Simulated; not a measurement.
A stack in vacuum: GaSe (3×3) on MoS2 (√13×√13), twisted by 46.1° (MoS2 trigonal-prismatic (1H); layers strained to one cell).

The numbers are results of PBE+D3(BJ) (plane waves to 420 eV, PAW), not measurements. Spin–orbit coupling is left out; the runs are not spin-polarised; PBE gaps are too small against experiment. Its k-point mesh 3×3×1, Fermi–Dirac width 0.01 eV. A dipole correction is on.

Q: Predict its spacing, binding, gap and band alignment.

A: The gap between facing atomic planes comes out as 3.26 Å and the step of the vacuum level across the stack (top less bottom) is -0.06 eV. The in-plane strain of GaSe against the same sheet relaxed alone is +0.5 %. The interaction energy of the frozen layers is -20.5 meV/Å² and the interaction energy without the D3 term at this geometry is +4.5 meV/Å². The PBE gap over the mesh and listed points off it is 1.42 eV and the valence and conduction edges under the vacuum level of the lower face comes out as 5.57 and 4.15 eV. The valence and conduction offsets, upper less lower, from the shift of the potential inside the sheets is +0.05 and +0.20 eV and the pair of offsets from the separate layers' vacuum levels comes out as +0.12 and +0.27 eV.
